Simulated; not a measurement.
Antifluorite Li₂Se, treated with PBEsol (plane waves, PAW).

Numerical settings: plane-wave cutoff 520 eV, 10×10×10 k mesh, Fermi–Dirac smearing 0.01 eV, scalar-relativistic PAW data made under PBE.

Computed at the level's own relaxed cell.

Question: What does this level give for the pressure derivative B′ of the bulk modulus, equilibrium lattice constant a, bulk modulus, smallest direct gap on the k points sampled and band gap?

Answer: 
* **pressure derivative B′ of the bulk modulus**: 3.9
* **equilibrium lattice constant a**: 5.945 Å
* **bulk modulus**: 35.1 GPa
* **smallest direct gap on the k points sampled**: 3.36 eV
* **band gap**: 2.82 eV (indirect)

Measured, for comparison: lattice constant a 6.002 Å (temperature not stated, no zero-point or thermal correction; as tabulated in Syrotyuk et al. (2015), arXiv:1510.06546). Computed (rounded) less measured: lattice constant a -0.9 %. A static lattice is as a rule a little smaller and stiffer than an uncorrected measurement, which can account for part of this.

Spin–orbit coupling is not included.

The computed numbers hold no vibrational or temperature effects.

It cost about 26 core-seconds (a rough figure) of CPU time.
